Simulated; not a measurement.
**SiC: finite-temperature simulation (2500 K)**

System: SiC (zinc blende; 3C polytype), cell Si32C32, with the crystal as the starting point, above the temperature where the real material changes phase or loses its order [in the run: it stayed crystalline; mean temperature 2379 K (target 2500 K); density 3.02 g/cm³, volume +6 % from the start crystal's; mean pressure -0.5 GPa against a target of 0; under uneven stress (diagonal components 0.9 GPa apart)].

Level of theory: PBE (plane waves, PAW).

```yaml
number_of_atoms: 64
time_step: 1.0 fs; target pressure 0 GPa
sampled_time: 2.1 ps (NVE); in preparation the cell's shape was held
plane_wave_cutoff: 420 eV
k-points: Γ only
Fermi-Dirac width: 0.215 eV
spin: not polarised; no spin-orbit coupling
```

* **mean temperature**: 2379 ± 2 K
* **mean pressure**: -0.53 ± 0.09 GPa
* **volume per atom**: 11.0 Å³
* **density**: 3.02 g/cm³
* **first peak of g(C-C)**: 3.14 Å, height 5.0
* **first peak of g(C-Si)**: 1.90 Å, height 6.3
* **first minimum of g(C-Si)**: near 2.7 Å (within a stretch where g is nil)
* **first peak of g(Si-Si)**: 3.13 Å, height 5.2
* **coordination of C (bonds up to C-Si 2.74 Å)**: 4.00 (4-fold 100 %)
* **coordination of Si (bonds up to C-Si 2.74 Å)**: 4.00 (4-fold 100 %)
* **Si-C-Si angle**: mean 109°, spread 7°, most frequent near 110°
* **C-Si-C angle**: mean 109°, spread 7°, most frequent near 110°
* **state**: no diffusion is seen within 2.1 ps, and the crystal keeps its order
* **mean vibrational (phonon) frequency**: 16.3 THz
* **list of vibrational (phonon) peaks (above a quarter of the tallest; of peaks within two resolution widths the taller alone)**: 7.5, 10.8, 19.7, 22.5 THz (resolution 1.0 THz)

Preparation at the same level, by Langevin dynamics: warm 0.04 ps with the thermostat going from 5000 K to 2500 K; settle 0.50 ps at 2500 K, volume free; hold 0.09 ps at 2500 K. The cell wasn't fully relaxed to the target pressure: the run's mean is -0.5 GPa. A crystal that survives a few picoseconds in a small periodic cell needn't be the stable phase at this temperature. On the run's last frame a denser k-mesh moved the forces by 0.096 eV/Å rms, the static pressure by 0.07 GPa and the free energy by -56 meV/atom, which is about how far such values are converged. Warnings of the run: stress scf threshold loose, symmetry auto disabled.

The run lasts picoseconds, in a cell of about a nanometre.
